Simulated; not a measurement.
# Worked sum: formation energy of NaHO (Cmcm) from the elements

We look at the formation energy of NaHO (Cmcm) from the elements. Reaction: Na (bcc) + 1/2 H2 (gas) + 1/2 O2 (gas) → NaHO (Cmcm). A negative value means that the right-hand side lies lower. The value is per atom of the solid.

NaHO (Cmcm), 6 atoms in the cell; this is a cell from a database of computed structures that this text hasn't matched to a measured one. Conventional cell: a = 3.437 Å, b = 11.591 Å, c = 3.422 Å, α = 90.00°, β = 90.00°, γ = 90.00°.

Method: PAW, neutral cells at 0 K with nuclei at rest, on structures from PBE. The program runs with its default PAW set. Other levels take these structures. The lattices are those relaxed with PBE, so at other levels the solids can be strained, which adds to the spread. A dispersion term (D3(BJ), or D4 for r2SCAN) was computed beside these levels and is taken off wherever the name lacks it.

Total energies of the cells in eV, at zero smearing width. They compare only within one column; the weights balance every element.

```csv
cell,atoms,weight,PBE,PBEsol
NaHO (Cmcm),6,+1,-4142.42000,-4107.62739
Na (bcc),1,−2,-1486.41625,-1475.86878
H2 (gas),2,−1,-31.74439,-31.21752
O2 (gas),2,−1,-1129.93688,-1116.56354
```

PBE: (-4142.42000) − 2 × (-1486.41625) − (-31.74439) − (-1129.93688) = -7.906 eV; dividing by 6 atoms gives -1.32 eV/atom.

PBEsol: (-4107.62739) − 2 × (-1475.86878) − (-31.21752) − (-1116.56354) = -8.109 eV; dividing by 6 atoms gives -1.35 eV/atom.

What follows from the PBE value: A formula unit of NaHO has 3 atoms, so it forms with -1.3177 × 3 = -3.953 eV, or -381.4 kJ/mol at 96.485 kJ/mol per eV.
